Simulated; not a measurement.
Start of a relaxation of (GaP)2/(InP)16 zinc blende (001) superlattice on GaP:

```xyz
36
Lattice="3.8939 0.0000 0.0000 0.0000 3.8939 0.0000 0.0000 0.0000 55.6586" Properties=species:S:1:pos:R:3 pbc="T T T"
Ga     0.0000     0.0000     0.0000
P      1.9469     0.0000     1.3762
Ga     1.9469     1.9469     2.7525
P      0.0000     1.9469     4.1287
In     0.0000     0.0000     5.6960
P      1.9469     0.0000     7.2633
In     1.9469     1.9469     8.8306
P      0.0000     1.9469    10.3979
In     0.0000     0.0000    11.9652
P      1.9469     0.0000    13.5325
In     1.9469     1.9469    15.0998
P      0.0000     1.9469    16.6671
In     0.0000     0.0000    18.2344
P      1.9469     0.0000    19.8017
In     1.9469     1.9469    21.3690
P      0.0000     1.9469    22.9363
In     0.0000     0.0000    24.5036
P      1.9469     0.0000    26.0709
In     1.9469     1.9469    27.6382
P      0.0000     1.9469    29.2055
In     0.0000     0.0000    30.7728
P      1.9469     0.0000    32.3401
In     1.9469     1.9469    33.9074
P      0.0000     1.9469    35.4747
In     0.0000     0.0000    37.0420
P      1.9469     0.0000    38.6093
In     1.9469     1.9469    40.1766
P      0.0000     1.9469    41.7439
In     0.0000     0.0000    43.3112
P      1.9469     0.0000    44.8785
In     1.9469     1.9469    46.4458
P      0.0000     1.9469    48.0131
In     0.0000     0.0000    49.5804
P      1.9469     0.0000    51.1477
In     1.9469     1.9469    52.7150
P      0.0000     1.9469    54.2823
```

Calculation: PBE (plane waves to 420 eV, PAW). Spin–orbit coupling is left out. Its k-point mesh 6×6×1, Fermi–Dirac width 0.01 eV.

Held fixed: cell quantities a, b, angles; free forces relaxed under 0.02 eV/Å.

### Question
What does it relax into, and how much energy is released?

### Answer
The energy falls by 0.182 eV, and the end has space group P-4m2, which the start had and the run cannot lower.

```xyz
36
Lattice="3.8939 0.0000 0.0000 0.0000 3.8939 0.0000 0.0000 0.0000 56.8206" Properties=species:S:1:pos:R:3 pbc="T T T"
Ga     0.0000     0.0000     0.0269
P      1.9469     0.0000     1.4050
Ga     1.9469     1.9469     2.7830
P      0.0000     1.9469     4.1463
In     0.0000     0.0000     5.7632
P      1.9469     0.0000     7.3653
In     1.9469     1.9469     8.9692
P      0.0000     1.9469    10.5732
In     0.0000     0.0000    12.1772
P      1.9469     0.0000    13.7811
In     1.9469     1.9469    15.3849
P      0.0000     1.9469    16.9885
In     0.0000     0.0000    18.5921
P      1.9469     0.0000    20.1956
In     1.9469     1.9469    21.7990
P      0.0000     1.9469    23.4023
In     0.0000     0.0000    25.0056
P      1.9469     0.0000    26.6089
In     1.9469     1.9469    28.2121
P      0.0000     1.9469    29.8153
In     0.0000     0.0000    31.4185
P      1.9469     0.0000    33.0217
In     1.9469     1.9469    34.6249
P      0.0000     1.9469    36.2282
In     0.0000     0.0000    37.8316
P      1.9469     0.0000    39.4350
In     1.9469     1.9469    41.0385
P      0.0000     1.9469    42.6420
In     0.0000     0.0000    44.2457
P      1.9469     0.0000    45.8495
In     1.9469     1.9469    47.4533
P      0.0000     1.9469    49.0574
In     0.0000     0.0000    50.6613
P      1.9469     0.0000    52.2652
In     1.9469     1.9469    53.8673
P      0.0000     1.9469    55.4843
```
